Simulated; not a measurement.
# A computed series for MgS: response to strain

Consider MgS in the rock salt structure (space group Fm-3m, No. 225; a = 5.129 Å). Axes: x, y, z lie along the cube axes.

Strains are applied to the cell and any free atomic positions relax.

Level of theory: DFT with LDA, PAW potentials and a 420 eV plane-wave cutoff, scalar-relativistic without spin-orbit coupling.

Candidates:
(a) uniaxial strain ε_zz = +3.00 %
(b) uniaxial strain ε_zz = +1.50 %
(c) uniaxial strain ε_zz = +1.00 %
(d) uniaxial strain ε_zz = +0.50 %

Notes on the quantities. energy relative to the base: free energy F.

Order them by energy relative to the base, lowest first.

(d) uniaxial strain ε_zz = +0.50 % (+0.2 meV/atom), (c) uniaxial strain ε_zz = +1.00 % (+0.8 meV/atom), (b) uniaxial strain ε_zz = +1.50 % (+1.8 meV/atom), (a) uniaxial strain ε_zz = +3.00 % (+6.9 meV/atom)

Stability against distortions was not tested.
